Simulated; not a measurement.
Consider HfN in the rock salt structure (space group Fm-3m, No. 225; a = 4.548 Å; relaxed with 0.1 eV smearing). Axes: x, y, z lie along the cube axes.

Computed with PBE, no SOC.

The change: a pure shear with ε_xy = ε_yx = 0.0171, atoms relaxed at fixed cell.

### Question
Predict the stress tensor and what it implies for the stiffness.

### Answer
Stress of the strained cell less that of the base (GPa, compression positive):
```
    0.2    -4.0     0.0
   -4.0     0.2     0.0
    0.0     0.0     0.0
```

Then −Δσ/γ with γ = 2ε = 0.0342 gives secant stiffness values (nonlinear terms included at this strain): C66 ≈ 118 GPa.

As a check, the harmonic strain energy −½ V₀ Δσ:ε is 5.1 meV/atom; the computed energy rise is 5.1 meV/atom.

Whether these cells are dynamically stable was not tested. All final runs are without spin polarisation.
